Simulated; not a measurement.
For SrHfO₃ (I4/mcm, No. 140, 10 atoms in the cell; start mp-3721; a measured phase of this formula has another space group), PBE (PAW) gives:

| Property | Value |
|---|---|
| lattice constant a | 5.789 Å |
| lattice parameter c | 8.350 Å |
| enthalpy of formation | -3.322 eV/atom |

Task: What does PBE-D4 (PAW) give for the same quantities?

Result: 
- lattice constant a: 5.757 Å (decreases by 0.6 %)
- lattice parameter c: 8.323 Å (decreases by 0.3 %)
- formation enthalpy: -3.424 eV/atom (moves by -0.102 eV/atom)

Changes are worked out from the printed values.

Unless a cell is named, each level is at its own relaxed cell (PBE 13.99, PBE-D4 13.79 Å³/atom).

Levels without +SOC leave out spin–orbit coupling, which shifts energies and cells of such heavy elements.

Caveats: a distance lies near a switch of the dispersion term, which can move the cell (PBE-D4); the relaxation could not lower the start's symmetry, so the cell can be a saddle point above a distorted one (PBE, PBE-D4). The program's density-functional and Hartree–Fock values are scalar-relativistic unless marked +SOC, with PAW data made under PBE.

A start named mp-… is a Materials Project structure, which need not be a measured phase.
